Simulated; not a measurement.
Results of G0W0@PBEsol+SOC (plane waves, hard PAW, contour deformation, complete-basis limit, spin–orbit shift from PBEsol) for BaMg2P2 (P-3m1, No. 164, 5 atoms in the cell; start mp-8278).

Run with largest k mesh 9×9×4 (not extrapolated in the mesh).

Cell (relaxed with PBEsol):

Space group P-3m1 (No. 164); a = 4.344 Å, b = 4.344 Å, c = 7.498 Å, α = 90.00°, β = 90.00°, γ = 120.00°

| atom | site | symmetry | x | y | z |
|---|---|---|---|---|---|
| Ba | 1a | -3m. | 0.0000 | 0.0000 | 0.0000 |
| Mg | 2d | 3m. | 0.6667 | 0.3333 | 0.3761 |
| P | 2d | 3m. | 0.3333 | 0.6667 | 0.2736 |

Q: Estimate the band gap that the calculation returns.

A: 
band gap: 1.94 eV

Note: spin–orbit coupling enters as the shift of the gap found with a semilocal functional.

Cost on a shared machine: around 4 core-hours (rough).

A start named mp-… is a Materials Project structure, which need not be a measured phase.

The program is an electronic-structure code.
